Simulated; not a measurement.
We look at the formation energy of ZrSe2 (CdI2 type, P-3m1) from the elements. Reaction: Zr (hcp) + 2 Se (P3₁21) → ZrSe2 (CdI2 type). The sign is products less reactants. The value is per atom of the solid.

ZrSe2 (CdI2 type, P-3m1), 3 atoms in the cell; metallic (partly filled levels) with PBE, k-point mesh 12×12×6 on the run's own vectors.
Space group P-3m1 (No. 164); a = 3.7348 Å, b = 3.7348 Å, c = 6.0320 Å, α = 90.00°, β = 90.00°, γ = 120.00°

```csv
atom,site,symmetry,x,y,z
Zr,1a,-3m.,0.0000,0.0000,0.0000
Se,2d,3m.,0.3333,0.6667,0.2651
```

Zr (hcp, P6₃/mmc), 2 atoms in the cell, k-point mesh 24×24×12 on the run's own vectors. Conventional cell: a = b = 3.1825 Å, c = 5.1202 Å, α = β = 90.00°, γ = 120.00°.

Se (P3₁21), 3 atoms in the cell, k-point mesh 12×12×8 on the run's own vectors. Conventional cell: a = b = 4.066 Å, c = 5.131 Å, α = β = 90.00°, γ = 120.00°.

All numbers come from an electronic-structure code, plane waves with PAW, the program's default PAW set, cutoff 420 eV. The structures are at rest with PBE+D3(BJ); other levels are single points on them. HSE06 runs on coarser k-point meshes, mended by the PBE difference between the two meshes. Some cells are metallic or hold partly filled levels, where a hybrid on a coarse mesh is less sure. Neutral cells; Fermi-Dirac smearing of at most 0.10 eV in the solids, energies taken to zero width. The lattices are those relaxed with PBE+D3(BJ), so at other levels the solids can be strained, which adds to the spread. A dispersion term (D3(BJ), or D4 for r2SCAN) was computed beside these levels and is taken off wherever the name lacks it. Nuclei at rest; no vibrational terms. The state moves with the level: ZrSe2 (CdI2 type) is free of partly filled levels with HSE06 but metallic or partly filled with PBE.

**Question.** Estimate the value that PBE+D3(BJ) returns for this input.

**Answer.** -1.34 eV/atom, for Zr (hcp) + 2 Se (P3₁21) → ZrSe2 (CdI2 type).

**Question.** What do the other levels give, and how wide is the spread?

**Answer.** 
```
Method  value (eV/atom)  less PBE+D3(BJ)
------  ---------------  ---------------
HSE06             -1.59            -0.25
```

The levels span 0.25 eV/atom, from HSE06 (-1.59) to PBE+D3(BJ) (-1.34).
